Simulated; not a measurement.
Band offsets of AlAs less Ge at a (110) junction, both in the zinc blende type on the lattice of GaAs, plain interfaces, from a 11/9 superlattice relaxed at PBE. Every level ran on that geometry; hybrids on coarser meshes.

Values marked by level come from PBE (plane waves to 420 eV, PAW); HSE06 (plane waves to 420 eV, PAW); HSE06 with spin-orbit coupling (plane waves to 420 eV, PAW). Geometries and values that name no level are of the first. Values not marked SOC have no spin–orbit coupling; PBE gaps are too small against experiment. Its k-point mesh 8×6×1, Fermi–Dirac width 0.01 eV. HSE06 ran on meshes of its own (5×4×5, 4×3×1, 4×3×4); its edges and gaps are taken over the mesh and over extra points off it, mostly where PBE has its edges.

```
level      valence offset (eV)  conduction offset (eV)  alignment
---------  -------------------  ----------------------  ---------
HSE06                    -1.17                   +0.65          –
HSE06+SOC                -1.17                   +0.63     type I
```

### Question
Why is there no PBE row?

### Answer
PBE closes the gap, or all but closes it, in a layer or in the superlattice, so band counts don't tell its edges and its line-up can't be trusted.
